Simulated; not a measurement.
Cell of TiS2 on TiS2 (TiS2 octahedral (1T); facing atoms over hollows or bridges), atoms relaxed in a fixed cell:

```xyz
6
Lattice="3.3720 0.0000 0.0000 -1.6860 2.9202 0.0000 0.0000 0.0000 26.8200" Properties=species:S:1:pos:R:3 pbc="T T T"
S      1.6860     0.9734     8.5763
Ti     0.0000     0.0000    10.0137
S      0.0000     1.9468    11.4503
S      1.6860     0.9734    15.3696
Ti     0.0000     1.9468    16.8065
S      0.0000     0.0000    18.2436
```

These are PBE (plane waves to 420 eV, PAW) values and carry that method's errors. No spin–orbit coupling; the runs are not spin-polarised. Its k-point mesh 15×15×1, Fermi–Dirac width 0.05 eV. A dipole correction is on.

### Question
Give the plane-averaged electrostatic potential energy of an electron along the normal (the smooth PAW potential), about its mean over the cell, from 5 Å under the lowest atom to 5 Å over the highest.

### Answer
```tsv
z (Å)	V (eV)
3.725	4.04
3.874	4.04
4.172	4.04
4.321	4.04
4.619	4.04
4.768	4.04
5.066	4.04
5.215	4.04
5.513	4.04
5.662	4.03
5.960	4.03
6.109	4.02
6.407	3.99
6.556	3.96
6.705	3.92
7.003	3.73
7.152	3.55
7.450	2.76
7.599	1.98
7.897	-1.40
8.046	-3.83
8.344	-7.19
8.493	-7.95
8.791	-8.59
8.940	-8.46
9.238	-7.74
9.387	-8.05
9.536	-9.00
9.834	-10.94
9.983	-11.32
10.281	-10.49
10.430	-9.47
10.728	-7.79
10.877	-7.87
11.175	-8.59
11.324	-8.50
11.622	-7.55
11.771	-6.50
12.069	-2.39
12.218	-0.09
12.367	1.52
12.665	3.07
12.814	3.43
13.112	3.78
13.261	3.85
13.559	3.85
13.708	3.78
14.006	3.43
14.155	3.07
14.453	1.52
14.602	-0.09
14.751	-2.39
15.049	-6.50
15.198	-7.55
15.496	-8.50
15.645	-8.59
15.943	-7.87
16.092	-7.79
16.390	-9.47
16.539	-10.49
16.837	-11.32
16.986	-10.94
17.284	-9.00
17.433	-8.05
17.582	-7.74
17.880	-8.46
18.029	-8.59
18.327	-7.95
18.476	-7.19
18.774	-3.83
18.923	-1.40
19.221	1.98
19.370	2.76
19.668	3.54
19.817	3.73
20.115	3.92
20.264	3.96
20.413	3.99
20.711	4.02
20.860	4.03
21.158	4.03
21.307	4.03
21.605	4.04
21.754	4.04
22.052	4.04
22.201	4.04
22.499	4.04
22.648	4.04
22.946	4.04
23.095	4.04
```
